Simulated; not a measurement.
KCl (Fm-3m): the defect Cl vacancy

All values below come from PBE, PAW (plane waves to 420 eV). Cell: 64 sites, 2×2×2 repeats of a cell of 8 atoms; final energies on a 2×2×2 shifted mesh. Site at the start: the Cl site. Charged cells carry a point-charge image correction with potential alignment at far atoms. Dielectric constants: PBE linear response of the host. Host gap at this level: 5.05 eV. Finite-size and sampling errors can reach tenths of an eV here. PBE underestimates the host's gap, which shifts levels and can delocalise carriers. Spin–orbit coupling is left out. Each state is the lowest found from its start.

Formation energies E_f are given with the Fermi level at the valence-band maximum. Chemical conditions: Cl-rich (Δμ(Cl) = 0.00 eV; only phases computed here count, gases as isolated molecules at 0 K); K-rich (Δμ(Cl) = -4.00 eV; only phases computed here count, gases as isolated molecules at 0 K). Reference phases: Cl: Cl2 molecule in a box.

Charges with a result: +1, 0, −1. Others weren't obtained, and one of them could lie lower, also by skipping a charge.

```json
[
 {"charge": "+1", "moment (μB)": "not spin-polarised", "point group": "Oh", "largest move off a lattice site (Å)": "0.20", "image correction with alignment (eV)": "0.17", "E_f, Cl-rich (eV)": "0.42", "E_f, K-rich (eV)": "-3.57"},
 {"charge": "0†", "moment (μB)": "1.0", "point group": "–", "largest move off a lattice site (Å)": "0.03", "image correction with alignment (eV)": "0.00", "E_f, Cl-rich (eV)": "4.48", "E_f, K-rich (eV)": "0.48"},
 {"charge": "−1*", "moment (μB)": "not spin-polarised", "point group": "Oh", "largest move off a lattice site (Å)": "0.07", "image correction with alignment (eV)": "–", "E_f, Cl-rich (eV)": "–", "E_f, K-rich (eV)": "–"}
]
```

* No level is given: at charge −1 the run was judged to have electrons in the conduction band. This is a limit of the calculation: the Cl vacancy with two electrons is the F′ centre, which is known to be a bound state in KCl.

† Not settled in this cell, so no level is given: charge 0: the run didn't show clearly that the carrier is localised. This is a limit of the calculation: the neutral Cl vacancy is the F centre, whose unpaired electron is known to be bound in the empty Cl site.

Point groups are those of the whole cell at tolerances of 0.03 and 0.1 Å ("near" where only the looser one holds); none is given for unsettled states.

All states together cost roughly 2.2 core-hours.
